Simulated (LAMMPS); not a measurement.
Size effects in liquid HgSe (started by melting the zinc blende crystal) at 1160 K and zero pressure.

All values are model results, not measurements: classical MD, pair style sw, file CdTeZnSeHgS0.sw; code LAMMPS.

```json
[
 {"atoms": "64", "volume": "30.0 ± 0.2 Å³/atom", "first peak of g(r), Hg-Se": "2.77 Å, height 4.4", "D(Hg)": "(3.2 ± 0.8) × 10^-5 cm²/s", "D(Se)": "(2.9 ± 0.4) × 10^-5 cm²/s", "rough cost (core-seconds per simulated ps)": "0.08"},
 {"atoms": "216", "volume": "29.81 ± 0.05 Å³/atom", "first peak of g(r), Hg-Se": "2.80 Å, height 4.2", "D(Hg)": "(3.1 ± 0.5) × 10^-5 cm²/s", "D(Se)": "(3.1 ± 0.1) × 10^-5 cm²/s", "rough cost (core-seconds per simulated ps)": "0.4"},
 {"atoms": "4096", "volume": "29.81 ± 0.02 Å³/atom", "first peak of g(r), Hg-Se": "2.78 Å, height 4.1", "D(Hg)": "(3.89 ± 0.09) × 10^-5 cm²/s", "D(Se)": "(3.69 ± 0.06) × 10^-5 cm²/s", "rough cost (core-seconds per simulated ps)": "2.9"},
 {"atoms": "17576", "volume": "29.77 ± 0.01 Å³/atom", "first peak of g(r), Hg-Se": "2.77 Å, height 4.2", "D(Hg)": "(4.01 ± 0.06) × 10^-5 cm²/s", "D(Se)": "(3.92 ± 0.02) × 10^-5 cm²/s", "rough cost (core-seconds per simulated ps)": "22"}
]
```

Periodic images slow diffusion in small cells, by a term that falls as 1/L. Costs are rough.

Caution: a run this short can hold a crystal over, or a liquid under, the potential's own melting point, which these runs don't give.

Caution: the real compound melts congruently only under the pressure of its own vapour and loses its more volatile element when open.

Errors of D are the spread over four groups of atoms in one short run; a floor of about 5 %, a picked value, is safer.

Errors shown are sampling errors alone.
